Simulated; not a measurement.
# Band edges of zincblende GaP (F-43m) under biaxial stress in the (001) plane

Cell and atoms are relaxed with PBEsol to each stress (compression positive); bands and masses by PBEsol with spin-orbit coupling, rigid bands (plane waves, PAW). Strains are changes of length against the unloaded cell.

Space group F-43m (No. 216); a = b = c = 5.438 Å, α = β = γ = 90.00°

```csv
atom,site,symmetry,x,y,z
Ga,4a,-43m,0.0000,0.0000,0.0000
P,4d,-43m,0.7500,0.7500,0.7500
```
(The calculation used a cell of 2 atoms; values per cell refer to that cell.)

```
stress (GPa)  strain [001] (%)  strain [100] (%)  gap (eV)  mₑ* [001]  mₑ* [100]  mₕ* [001]  mₕ* [100]
------------  ----------------  ----------------  --------  ---------  ---------  ---------  ---------
-2.00                    -1.34              1.49     1.212       1.08       0.25       0.28       0.43
-1.00                    -0.65              0.73     1.325       1.16       0.25       0.39       0.46
0                            0                 0     1.427       0.35       0.35       0.48       0.48
1.00                      0.61             -0.69     1.350       0.25       0.42       0.50       0.42
2.00                      1.20             -1.35     1.277       0.25       0.42       0.46       0.37
```

[001] is the normal of the loaded plane; [010] strains as [100]. Masses are conductivity masses at 300 K in electron masses.

Question: From the two loads next to zero, find the biaxial modulus and the ratio of out-of-plane to in-plane strain.

Answer: Between -1.00 and 1.00 GPa the strain along [100] changes by -1.42 % and that along [001] by 1.26 %. The modulus is 2.00/0.0142 = 141 GPa and the ratio of the strains 0.89 (PBEsol, atoms relaxed). For a cubic (001) plane the ratio is 2C₁₂/C₁₁ and the modulus C₁₁ + C₁₂ − 2C₁₂²/C₁₁, which gives C₁₁ ≈ 134 GPa and C₁₂ ≈ 60 GPa.

Question: How fast does the gap move on either side of zero load?

Answer: Under tension, (1.325 − 1.427) eV over -1.00 GPa = 102 meV/GPa, or about -14 eV per unit strain; under compression, (1.350 − 1.427) eV over 1.00 GPa = -77 meV/GPa, or about 11 eV per unit strain. The two slopes part by 179 meV/GPa; gaps are resolved to about 0.01 eV, which allows 20 meV/GPa, so they differ, even in sign: the gap has a turning point near zero load.

Question: Take the carrier density and the relaxation time as fixed, so that ρ ∝ m*. What gauge factor (Δρ/ρ)/ε follows for current along [100] at the loads next to zero?

Answer: electrons at -1.00 GPa: (0.25/0.35 − 1)/0.0073 ≈ -39; electrons at 1.00 GPa: (0.42/0.35 − 1)/-0.0069 ≈ -29; holes at 1.00 GPa: (0.42/0.48 − 1)/-0.0069 ≈ 18. These are means over a finite load; the small-strain gauge factor differs, most where the load has already emptied the upper valleys or bands. Carriers and loads whose mass moves by under 12 % aren't resolved and aren't listed. The change of shape, which adds a term of order 1 to 2, and that of the scattering between valleys or bands are left out.

Masses are those of dilute carriers in rigid bands with one relaxation time, without polarons. Third decimals of gaps are kept for the arithmetic. Every relaxation keeps the zincblende phase (space group I-4m2 under this load), so a transition, a distortion that breaks the symmetry or fracture can't show.
